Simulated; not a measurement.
End structure of SiH3 on the 1x1 (10-10) surface of wurtzite ZnO (cut with top plane O + Zn), one in a 2x1 cell, started at the site 'top Zn':

Host crystal: wurtzite ZnO, with a band gap (PBE, scalar-relativistic without spin-orbit coupling).

```xyz
36
Lattice="6.5590 0.0000 0.0000 0.0000 5.2938 0.0000 0.0000 0.0000 28.5000" Properties=species:S:1:pos:R:3 pbc="T T T"
O      1.6397     1.9980     9.5337
O      4.9192     1.9980     9.5337
Zn     1.6397     5.4592     9.8703
Zn     4.9192     5.4592     9.8703
O      0.0000     4.6170    10.4747
O      3.2795     4.6170    10.4747
Zn     0.0000     2.6193    10.3425
Zn     3.2795     2.6193    10.3425
O      0.0000     1.9680    12.3364
O      3.2795     1.9680    12.3364
Zn     0.0000     5.2726    12.4339
Zn     3.2795     5.2726    12.4339
O      1.6397     4.6064    13.3227
O      4.9192     4.6064    13.3227
Zn     1.6397     2.5965    13.2567
Zn     4.9192     2.5965    13.2567
O      1.6400     1.9649    15.1974
O      4.9178     1.9581    15.1966
Zn     1.6406     5.2551    15.2108
Zn     4.9180     5.2452    15.2107
O      0.0111     4.6215    16.2102
O      3.2680     4.6222    16.2148
Zn    -0.0014     2.6222    16.0647
Zn     3.2797     2.6229    16.0678
O     -0.0121     1.9856    18.0640
O      3.2880     1.9864    18.0695
Zn    -0.1073     5.2952    18.0755
Zn     3.3871     5.2963    18.0822
O      1.6391     4.6721    19.1862
O      4.9215     4.6584    19.0877
Zn     1.6366     2.6844    18.7494
Zn     4.9186     2.8088    18.7400
Si     1.6237     4.9605    20.8567
H      2.8769     5.6527    21.2746
H      0.4439     5.7943    21.2293
H      1.5343     3.6369    21.5565
```

Slab: 36 atoms, 9.4 Å thick at the start under the adsorbate (thin: gaps and levels are the slab's own); k 3x4x1, smearing 0.01 eV, dipole-corrected; 16 atoms held, the rest relaxed; no symmetry held; spin-polarised, no spin-orbit, no U, no dispersion correction. The starting moment vanished: the cell has an odd number of electrons, and its highest occupied band is filled at only some k-points, as in a metal, so the energies depend on this coarse mesh. At the end it is bonded to O. In PBE this state lies 0.05 eV over the lowest of the starts that converged ('top Zn #2').

A negative adsorption energy means that the adsorbate is more stable on the surface than in its reference.

**Question.** What is the computed adsorption energy against SiH4(g) − ½ H2(g) (unnamed code with PBE)?

**Answer.** -0.43 eV

**Question.** What change of the step from the bottom to the top vacuum level, against the clean slab does PBE give?

**Answer.** -1.32 eV
